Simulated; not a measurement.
Start of a relaxation of (Ru,Ta) alloy cell RuTa (hexagonal close-packed start), prepared with a machine-learned potential:

```
CELL_PARAMETERS angstrom
      1.56840    -6.83163    -4.56565
     -1.56984     6.78122    -4.48081
      7.88174     2.30065     4.55132
ATOMIC_POSITIONS crystal
  Ru 0.56530 0.34040 0.14358
  Ta 0.33812 0.47875 0.05674
  Ta 0.81774 0.96418 0.04905
  Ta 0.28885 0.94682 0.50149
  Ru 0.56249 0.59270 0.40515
  Ru 0.07767 0.10279 0.41322
  Ru 0.31654 0.71359 0.28272
  Ru 0.80898 0.21433 0.28472
  Ru 0.06927 0.84611 0.15689
  Ta 0.55402 0.08964 0.89725
  Ta 0.28992 0.22349 0.75490
  Ru 0.55299 0.84697 0.65298
  Ru 0.04763 0.34409 0.65818
  Ru 0.80327 0.46833 0.53019
  Ta 0.05771 0.59172 0.90609
  Ru 0.82763 0.73272 0.79196
  Ta 0.43628 0.19589 0.34013
  Ru 0.17135 0.27962 0.20801
  Ru 0.70693 0.78282 0.23196
  Ta 0.17150 0.76514 0.70540
  Ru 0.45459 0.42172 0.60414
  Ru 0.94136 0.90496 0.59173
  Ta 0.20143 0.50447 0.47456
  Ta 0.69594 0.01440 0.46291
  Ru 0.94645 0.64439 0.34701
  Ta 0.44852 0.90678 0.10465
  Ta 0.18382 0.02848 0.96728
  Ru 0.43160 0.66394 0.85695
  Ta 0.92394 0.14246 0.83311
  Ta 0.68135 0.28264 0.70737
  Ta 0.93917 0.41700 0.11222
  Ta 0.68766 0.54866 0.96747
```

Computed with PBE (plane waves to 420 eV, PAW). Spin–orbit coupling is left out; the runs are not spin-polarised. Its k-point mesh 5×5×5, Fermi–Dirac width 0.05 eV.

Held fixed: nothing of the cell; free forces relaxed under 0.03 eV/Å.

Task: What does it relax into, and how much energy is released?

Result: The energy falls by 1.633 eV, and the end has space group P1.

```
CELL_PARAMETERS angstrom
      1.66989    -6.92647    -4.69560
     -1.59755     6.68285    -4.29491
      7.89094     2.33324     4.50784
ATOMIC_POSITIONS crystal
  Ru 0.58193 0.34781 0.15214
  Ta 0.33686 0.48096 0.06742
  Ta 0.79551 0.95160 0.02512
  Ta 0.29803 0.94858 0.51429
  Ru 0.53146 0.57941 0.37868
  Ru 0.11652 0.12864 0.43450
  Ru 0.28845 0.70564 0.27984
  Ru 0.80828 0.20835 0.28547
  Ru 0.06022 0.85355 0.14991
  Ta 0.54833 0.08688 0.89172
  Ta 0.29556 0.23378 0.75500
  Ru 0.55644 0.84089 0.65756
  Ru 0.01527 0.32186 0.63673
  Ru 0.80040 0.48439 0.52094
  Ta 0.06081 0.59212 0.90740
  Ru 0.85749 0.74864 0.80299
  Ta 0.42811 0.20529 0.35291
  Ru 0.14208 0.26244 0.19868
  Ru 0.73387 0.79252 0.23702
  Ta 0.17235 0.76709 0.71115
  Ru 0.50199 0.46371 0.62899
  Ru 0.92460 0.89213 0.57955
  Ta 0.21105 0.49724 0.47827
  Ta 0.66617 0.99160 0.45167
  Ru 0.96584 0.63553 0.35164
  Ta 0.44650 0.90919 0.10835
  Ta 0.20276 0.05007 0.97923
  Ru 0.41500 0.64491 0.85757
  Ta 0.92947 0.14517 0.82398
  Ta 0.68140 0.28637 0.70762
  Ta 0.93181 0.39782 0.09363
  Ta 0.69542 0.54583 0.98004
```
